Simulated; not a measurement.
System: pyrite PtAs2. Method: r²SCAN+rVV10 (plane waves, PAW).

Excerpt of the program's output:

```
WARN output.stress: scf.convergence.dr2_threshold = 1.6e-8 eV (the default of a walk held to its f_tol) is looser than the 1.2e-9 eV advised for a printed …
Relaxation: its limit of steps is 80 (relax.max_steps)
Crystal: 12 atoms, lattice volume = 223.523 Å³
Basis set: ecut = 560 eV, 6763 PW (Γ), exchange–correlation on 144×144×144 points (27 copies of the dense FFT grid, shifted against one another)
Bands: 116, of which v1, the nominal top of the filled ones, is band 96 counted from 1 (95 counted from 0)
Symmetry: 24 space group operations
Space group: Pa-3 (ITA 205), of the structure as read, at distance tolerance 6.1e-5 Å
k-points: 24 of 216
Functional: x = r2scan, c = r2scan + rvv10(b = 11.95, C = 0.0093); τ floored in thin density (d = 2e-4 eV/Å³)
SCF iter   1: F=—  HF=-89048.965911 eV  |F-HF|=—  |Δ(HF+E_count)|=         —  Δρ=4.58e-3  dr2=2.24e-2  dr2_τ=1.47e-1
SCF iter   2: F=—  HF=-89049.083821 eV  |F-HF|=—  |Δ(HF+E_count)|=   1.18e-1  Δρ=2.92e-3  dr2=1.05e-2  dr2_τ=7.50e-4
  ...
SCF 1 converged in 7 iterations: F = -89049.086741 eV  dr2 = 3.08e-8
Crystal: 12 atoms, lattice volume = 223.523 Å³
Initial density: handed on by an earlier stage of this run
  ...
relax step   3: F+E_penalty+E_count = -89049.08741097 eV  Δ(F+E_penalty+E_count) = -1.150e-9 eV  max|allowed force component| = 2.310e-3 eV/Å  Δτ_max = 0.0000 Å  (2 SCF iters, accepted)
Crystal: 12 atoms, lattice volume = 223.523 Å³
SCF iter   1: F=—  HF=-89049.087411 eV  |F-HF|=—  |Δ(HF+E_count)|=         —  Δρ=1.76e-6  dr2=5.45e-9  dr2_τ=9.06e-11
SCF iter   2: F=-89049.087411 eV  HF=-89049.087411 eV  |F-HF|=1.41e-9  |Δ(HF+E_count)|=   1.83e-9  Δρ=1.15e-6  dr2=2.51e-9  dr2_τ=3.43e-11
SCF 4 converged in 2 iterations: F = -89049.087411 eV  dr2 = 2.51e-9
SCF converged after 2 iterations
Free energy (F): -89049.087411 eV
Internal energy: -89049.087411 eV  (E = F + TS)
E sigma→0 (E₀):  -89049.087411 eV
Fermi energy:    14.166669 eV
--- Forces (eV/Å), atoms counted from 1 ---
  atom   1  As     0.00230912    -0.00230912     0.00230912
  atom   2  As     0.00230912     0.00230912    -0.00230912
  atom   3  As     0.00230912     0.00230912     0.00230912
  atom   4  As    -0.00230912    -0.00230912    -0.00230912
  atom   5  As    -0.00230912     0.00230912     0.00230912
  atom   6  As    -0.00230912    -0.00230912     0.00230912
  atom   7  As     0.00230912    -0.00230912    -0.00230912
  atom   8  As    -0.00230912     0.00230912    -0.00230912
  atom   9  Pt     0.00000000    -0.00000000     0.00000000
  atom  10  Pt     0.00000000    -0.00000000     0.00000000
  atom  11  Pt     0.00000000    -0.00000000    -0.00000000
  atom  12  Pt     0.00000000    -0.00000000     0.00000000
--- Stress (GPa, compression-positive) ---
       -5.621928      -0.000000       0.000000
       -0.000000      -5.621928       0.000000
        0.000000       0.000000      -5.621928
  P = ⅓ Tr σ = -5.6219 GPa (-56.219 kbar)
```

Task: Write an input file that could have produced this run (the log leaves some choices open).

Result: Several could match; the one computed here: 
Input:
```yaml
crystal:
  lattice:
    - [6.068860856, 0.0, 0.0]
    - [0.0, 6.068860856, 0.0]
    - [0.0, 0.0, 6.068860856]
  atoms:
    - { symbol: As, position: [0.6161470451, 0.8838529549, 0.1161470451] }
    - { symbol: As, position: [0.1161470451, 0.6161470451, 0.8838529549] }
    - { symbol: As, position: [0.6161470451, 0.6161470451, 0.6161470451] }
    - { symbol: As, position: [0.3838529549, 0.3838529549, 0.3838529549] }
    - { symbol: As, position: [0.8838529549, 0.1161470451, 0.6161470451] }
    - { symbol: As, position: [0.8838529549, 0.3838529549, 0.1161470451] }
    - { symbol: As, position: [0.1161470451, 0.8838529549, 0.3838529549] }
    - { symbol: As, position: [0.3838529549, 0.1161470451, 0.8838529549] }
    - { symbol: Pt, position: [0.0, 0.5, 0.5] }
    - { symbol: Pt, position: [0.5, 0.0, 0.5] }
    - { symbol: Pt, position: [0.0, 0.0, 0.0] }
    - { symbol: Pt, position: [0.5, 0.5, 0.0] }
basis:
  ecutwfc: 560
  ecutrho_ratio: 4
  xc_grid: 3
kpoints:
  mp_grid: { grid: [6, 6, 6] }
hamiltonian:
  xc: r2scan
  dispersion: rvv10
  pseudopotentials: { kind: paw }
scf:
  occupations: { method: fermi_dirac, width: 0.01 }
output:
  forces: true
  stress: true
  eigenvalues: true
relax:
  f_tol: 0.004
  escape_saddle: false
  max_steps: 80
```

The cell is one volume of an energy–volume scan, off the minimum.

The PAW data were made under PBE.
